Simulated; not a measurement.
```xyz
56
Lattice="7.0225 0.0000 0.0000 0.0000 6.4928 0.0000 0.0000 0.0000 29.9829" Properties=species:S:1:pos:R:3 pbc="T T T"
Mg    -0.0474     0.0225     0.0925
S      0.0300     2.4805     0.0649
Mg     4.7291     3.2688     0.0925
S      4.6517     5.7269     0.0649
Mg     3.4919     0.0173     2.0905
S      3.5268     2.4874     2.0965
Mg     1.1897     3.2637     2.0905
S      1.1549     5.7338     2.0965
Mg    -0.0082     0.0165     4.1249
S      0.0088     2.4898     4.1173
Mg     4.6899     3.2629     4.1249
S      4.6729     5.7361     4.1173
Mg     3.5071     0.0142     6.1492
S      3.5165     2.4878     6.1492
Mg     1.1746     3.2605     6.1492
S      1.1652     5.7342     6.1492
Mg    -0.0082     0.0165     8.1734
S      0.0088     2.4898     8.1811
Mg     4.6899     3.2629     8.1734
S      4.6729     5.7361     8.1811
Mg     3.4919     0.0173    10.2079
S      3.5268     2.4874    10.2019
Mg     1.1897     3.2637    10.2079
S      1.1549     5.7338    10.2019
Mg    -0.0474     0.0225    12.2059
S      0.0300     2.4805    12.2335
Mg     4.7291     3.2688    12.2059
S      4.6517     5.7269    12.2335
Mg     3.5520    -0.1010    14.3409
Se     3.6055     2.4730    14.3785
Mg     1.1297     3.1454    14.3409
Se     1.0762     5.7194    14.3785
Mg     0.0048    -0.0918    16.6284
Se     0.1200     2.4725    16.6210
Mg     4.6769     3.1546    16.6284
Se     4.5617     5.7189    16.6210
Mg     3.5042    -0.0913    18.8784
Se     3.6406     2.4703    18.8871
Mg     1.1774     3.1551    18.8784
Se     1.0411     5.7167    18.8871
Mg    -0.0129    -0.0879    21.1406
Se     0.1344     2.4725    21.1406
Mg     4.6946     3.1585    21.1406
Se     4.5473     5.7189    21.1406
Mg     3.5042    -0.0913    23.4029
Se     3.6406     2.4703    23.3941
Mg     1.1774     3.1551    23.4029
Se     1.0411     5.7167    23.3941
Mg     0.0048    -0.0918    25.6528
Se     0.1200     2.4725    25.6603
Mg     4.6769     3.1546    25.6528
Se     4.5617     5.7189    25.6603
Mg     3.5520    -0.1010    27.9403
Se     3.6055     2.4730    27.9027
Mg     1.1297     3.1454    27.9403
Se     1.0762     5.7194    27.9027
```

Levels used, each named beside its values: PBE (plane waves to 420 eV, PAW); HSE06 (plane waves to 420 eV, PAW). Geometries and values that name no level are of the first. Scalar-relativistic, without spin–orbit coupling; PBE gaps are too small against experiment. Its k-point mesh 4×4×1, Fermi–Dirac width 0.01 eV. HSE06 ran on meshes of its own (3×3×1, 3×3×5); its edges and gaps are taken over the mesh and over extra points off it, mostly where PBE has its edges.

Task: This cell holds two materials in layers. Name them, and give its gap and valence-band offset.

Result: A (11-20) superlattice of 7 layers of MgS and 7 of MgSe (both in the wurtzite type), in-plane lattice that of MgS; the cell holds Mg28S14Se14 (MgS and MgSe held in this type, which need not be the stable form). Offsets are the edge of MgSe less that of MgS.
- strain of bulk MgSe held on this lattice, in plane and along the normal: -4.76 and -5.41 %, then +6.09 %
- PBE gap of the superlattice over the mesh and listed points off it: 2.58 eV
- HSE06 gap of the superlattice over the mesh and listed points off it: 3.55 eV
- valence offset, MgSe less MgS (PBE): +0.78 eV
- valence offset, MgSe less MgS (HSE06 edges on the PBE line-up): +0.88 eV
